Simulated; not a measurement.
## What isotropic strain −1.30 % does to Co2P

Start from Co$_{2}$P (space group P-62m, No. 189; a = 5.6557 Å, c = 3.3597 Å; ferromagnetic; a cell from a computed database, its experimental status unchecked).

One thing is altered: an isotropic linear strain of −1.30 %, atoms relaxed at fixed cell.

Method: PBEsol (PAW; 420 eV plane waves; without spin-orbit coupling). Settings: 10×10×14 k-points, 0.05 eV Fermi–Dirac smearing.

| quantity | base | changed | shift |
|---|---|---|---|
| volume per atom | 10.34 Å³ | 9.94 Å³ | -0.40 Å³ |
| space group | P-62m (No. 189) | P-62m (No. 189) | – |
| shortest interatomic distance | 2.129 Å | 2.103 Å | -0.0254 Å |
| energy relative to the base (free energy F) | 0 meV/atom | +13 meV/atom | +13 meV/atom |
| pressure (mean of the normal stresses, compression positive) | 0.0 GPa | 11.1 GPa | +11.1 GPa |
| band gap | zero | zero | – |
| magnetic state | ferromagnetic | ferromagnetic | – |
| largest site moment | 0.76 μB | 0.72 μB | -0.047 μB |

Final structure:

```
Co2P
1.0
    5.58214     0.00000     0.00000
   -2.79107     4.83427     0.00000
    0.00000     0.00000     3.31607
Co P
6 3
Direct
  0.59977   0.00000   0.50000
  0.40023   0.40023   0.50000
  0.00000   0.59977   0.50000
  0.00000   0.25783   0.00000
  0.25783   0.00000   0.00000
  0.74217   0.74217   0.00000
  0.00000   0.00000   0.50000
  0.66667   0.33333   0.00000
  0.33333   0.66667   0.00000
```

The magnetic state is the one reached from the starting moments; the real material's order can differ, and small cells can't hold many antiferromagnetic ones. Whether these cells are dynamically stable was not tested.
